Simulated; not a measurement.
# GaS: response to strain

Start from GaS in the beta-GaS type structure (space group P6_3/mmc, No. 194; a = 3.5344 Å, c = 15.0412 Å; layered, stacked along the Cartesian z axis). Axes: x lies along a and z along c of the hexagonal cell.

Strains are applied to the cell and any free atomic positions relax; under biaxial strain the out-of-plane vector relaxes too.

The values are results of PBEsol-D3(BJ) (PAW, no spin-orbit coupling), earlier PAW set, not measurements.

Candidates:
(a) tensor shear ε_xz = +1.55 %
(b) biaxial strain +0.85 %, plane normal [001], relaxed out of plane
(c) isotropic strain −1.95 %

Before the change:

```
Item        Value
--------  -------
Band gap  1.29 eV
```

Question: Order them by band gap, highest first.

Answer: (a) tensor shear ε_xz = +1.55 % (1.28 eV), (b) biaxial strain +0.85 %, plane normal [001], relaxed out of plane (1.23 eV), (c) isotropic strain −1.95 % (1.07 eV)

Gaps are Kohn–Sham eigenvalue differences; semilocal functionals usually give less than the measured gap. No phonon test of stability was made.
